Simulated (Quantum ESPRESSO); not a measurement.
Input and output of a self-consistent single point for a (100) slab of TePb (cut from a parent of space group no. 225; 4 atoms in the cell) (Quantum ESPRESSO)

Method of the run: PBE, GBRV 1.5 ultrasoft (PBE) pseudopotentials (plane waves; Quantum ESPRESSO 7.5).

Input as run:

```fortran
&CONTROL
   calculation = 'scf',
   prefix = 'pwscf',
   outdir = './work',
   pseudo_dir = './',
   tprnfor = .true.,
   tstress = .true.,
/
&SYSTEM
   ibrav = 0,
   nat = 4,
   ntyp = 2,
   ecutwfc = 40,
   ecutrho = 200,
   occupations = 'smearing',
   smearing = 'fd',
   degauss = 0.0073499,
/
&ELECTRONS
   conv_thr = 1.0d-10,
   mixing_beta = 0.4,
/
ATOMIC_SPECIES
Pb   207.2000  pb_pbe_v1.uspp.F.UPF
Te   127.6000  te_pbe_v1.uspp.F.UPF
CELL_PARAMETERS {angstrom}
   4.5175020000     0.0000000000     0.0000000000
  -4.5175020000     4.5175020000     0.0000000000
   0.0000000000     0.0000000000    17.2709000000
ATOMIC_POSITIONS {angstrom}
Pb    0.0000000000    0.0000000000    6.9999993954
Pb   -2.2587510000    2.2587510000   10.2709006046
Te    0.0000000000    0.0000000000   10.2709006046
Te   -2.2587510000    2.2587510000    6.9999993954
K_POINTS {automatic}
7 7 1  0 0 0
```

The program printed (abridged):

```
     Message from routine setup:
     using ibrav=0 with symmetry is DISCOURAGED, use correct ibrav instead
     G-vector sticks info
     --------------------
     sticks:   dense  smooth     PW     G-vecs:    dense   smooth      PW
     Sum        1161     933    261               113427    81247   12435

     bravais-lattice index     =            0
     lattice parameter (alat)  =       8.5368  a.u.
     unit-cell volume          =    2378.5281 (a.u.)^3
     number of atoms/cell      =            4
     number of atomic types    =            2
     number of electrons       =        40.00
     number of Kohn-Sham states=           24
     kinetic-energy cutoff     =      40.0000  Ry
     charge density cutoff     =     200.0000  Ry
     scf convergence threshold =      1.0E-10
     mixing beta               =       0.4000
     number of iterations used =            8  plain     mixing
     Exchange-correlation= SLA  PW   PBE  PBE
                           (   1   4   3   4   0   0   0)

     crystal axes: (cart. coord. in units of alat)
               a(1) = (   1.000000   0.000000   0.000000 )
               a(2) = (  -1.000000   1.000000   0.000000 )
               a(3) = (   0.000000   0.000000   3.823108 )

     reciprocal axes: (cart. coord. in units 2 pi/alat)
               b(1) = (  1.000000  1.000000 -0.000000 )
               b(2) = (  0.000000  1.000000  0.000000 )
               b(3) = (  0.000000 -0.000000  0.261567 )

     ./pb_pbe_v1.uspp.F.UPF
     Pseudo is Ultrasoft + core correction, Zval = 14.0
     Using radial grid of  899 points,  6 beta functions with:
     Q(r) pseudized with  6 coefficients,  rinner =    1.000   1.000   1.000
                                                       1.000   1.000

     ./te_pbe_v1.uspp.F.UPF
     Pseudo is Ultrasoft + core correction, Zval =  6.0
     Using radial grid of  891 points,  5 beta functions with:
     Q(r) pseudized with  6 coefficients,  rinner =    1.800   1.800   1.800
                                                       1.800   1.800

     atomic species   valence    mass     pseudopotential
     Pb               14.00   207.20000     Pb( 1.00)
     Te                6.00   127.60000     Te( 1.00)

     16 Sym. Ops., with inversion, found ( 8 have fractional translation)

   Cartesian axes

     site n.     atom                  positions (alat units)
         1        Pb     tau(   1) = (   0.0000000   0.0000000   1.5495288  )
         2        Pb     tau(   2) = (  -0.5000000   0.5000000   2.2735796  )
         3        Te     tau(   3) = (   0.0000000   0.0000000   2.2735796  )
         4        Te     tau(   4) = (  -0.5000000   0.5000000   1.5495288  )

     number of k points=    10  Fermi-Dirac smearing, width (Ry)=  0.0073
                       cart. coord. in units 2pi/alat
        k(    1) = (   0.0000000   0.0000000   0.0000000), wk =   0.0408163
        k(    2) = (   0.0000000   0.1428571   0.0000000), wk =   0.1632653
        k(    3) = (   0.0000000   0.2857143   0.0000000), wk =   0.1632653
   [... 7 lines left out ...]

     Dense  grid:   113427 G-vectors     FFT dimensions: (  40,  60, 150)

     Smooth grid:    81247 G-vectors     FFT dimensions: (  36,  50, 135)

     Initial potential from superposition of free atoms

     starting charge      39.9949, renormalised to      40.0000

     negative rho (up, down):  3.462E-02 0.000E+00

     Self-consistent Calculation

     iteration #  1     ecut=    40.00 Ry     beta= 0.40
     Davidson diagonalization with overlap
     ethr =  1.00E-02,  avg # of iterations =  2.0

     Threshold (ethr) on eigenvalues was too large:
     Diagonalizing with lowered threshold

     Davidson diagonalization with overlap
     ethr =  3.09E-04,  avg # of iterations =  2.5

     negative rho (up, down):  3.390E-02 0.000E+00

     total energy              =    -381.36714409 Ry
     estimated scf accuracy    <       0.12425151 Ry

     iteration #  2     ecut=    40.00 Ry     beta= 0.40
     Davidson diagonalization with overlap
     ethr =  3.11E-04,  avg # of iterations =  2.0

     negative rho (up, down):  3.406E-02 0.000E+00

     total energy              =    -381.38974942 Ry
     estimated scf accuracy    <       0.00692312 Ry

     iteration #  3     ecut=    40.00 Ry     beta= 0.40
     Davidson diagonalization with overlap
     ethr =  1.73E-05,  avg # of iterations =  6.0

     negative rho (up, down):  3.426E-02 0.000E+00

     total energy              =    -381.39027768 Ry
     estimated scf accuracy    <       0.00197520 Ry

   [... 8 blocks of this kind left out ...]

     iteration # 12     ecut=    40.00 Ry     beta= 0.40
     Davidson diagonalization with overlap
     ethr =  1.12E-12,  avg # of iterations =  8.7

     negative rho (up, down):  3.459E-02 0.000E+00

     total energy              =    -381.39060101 Ry
     estimated scf accuracy    <          2.4E-10 Ry

     iteration # 13     ecut=    40.00 Ry     beta= 0.40
     Davidson diagonalization with overlap
     ethr =  5.88E-13,  avg # of iterations =  3.8

     negative rho (up, down):  3.459E-02 0.000E+00

     End of self-consistent calculation

          k = 0.0000 0.0000 0.0000 ( 10161 PWs)   bands (ev):

   -16.5940 -16.5654 -16.5314 -16.5314 -16.5188 -16.5188 -16.4949 -16.4929
   -16.4902 -16.4877 -11.3145 -10.4756  -6.5847  -5.7196  -2.9081  -2.0685
    -2.0685  -1.3692  -1.3692  -0.4303   1.6346   3.6646   4.4156   4.9541

          k = 0.0000 0.1429 0.0000 ( 10171 PWs)   bands (ev):

   -16.5895 -16.5638 -16.5320 -16.5308 -16.5207 -16.5196 -16.4955 -16.4915
   -16.4909 -16.4872 -11.1960 -10.3794  -6.9419  -6.1141  -2.7811  -1.8977
    -1.7838  -1.2076  -1.0388  -0.4073   1.4864   3.7810   3.8828   4.1286

   [... 8 blocks of this kind left out ...]

     the Fermi energy is     0.7850 ev

!    total energy              =    -381.39060101 Ry
     estimated scf accuracy    <          5.0E-11 Ry
     smearing contrib. (-TS)   =      -0.00019493 Ry
     internal energy E=F+TS    =    -381.39040608 Ry

     The total energy is F=E-TS. E is the sum of the following terms:
     one-electron contribution =    -737.24846246 Ry
     hartree contribution      =     382.43176857 Ry
     xc contribution           =    -155.58129030 Ry
     ewald contribution        =     129.00757811 Ry

     convergence has been achieved in  13 iterations

     negative rho (up, down):  3.459E-02 0.000E+00

     Forces acting on atoms (cartesian axes, Ry/au):

     atom    1 type  1   force =     0.00000000    0.00000000    0.02408699
     atom    2 type  1   force =     0.00000000    0.00000000   -0.02408699
     atom    3 type  2   force =     0.00000000    0.00000000   -0.01086742
     atom    4 type  2   force =     0.00000000    0.00000000    0.01086742

     Total force =     0.037371     Total SCF correction =     0.000043

     negative rho (up, down):  3.459E-02 0.000E+00
          total   stress  (Ry/bohr**3)                   (kbar)     P=        2.98
   0.00007599   0.00000000   0.00000000           11.18        0.00        0.00
  -0.00000000   0.00007599   0.00000000           -0.00       11.18        0.00
   0.00000000   0.00000000  -0.00009113            0.00        0.00      -13.41

   JOB DONE.
```

The run converged in 13 iterations.

The starting cell comes from a database of computed structures (which also holds hypothetical and non-ambient phases and stackings), without a prior relaxation at this level. The slab is cut from that crystal, and its faces are unrelaxed. Its lattice was rescaled in the plane by a random factor within 2.5 % of one. Spin polarisation is off, though cut faces can carry moments; a gap of a slab can lie between surface states.

Cost on one core of a shared machine: roughly 70 s.
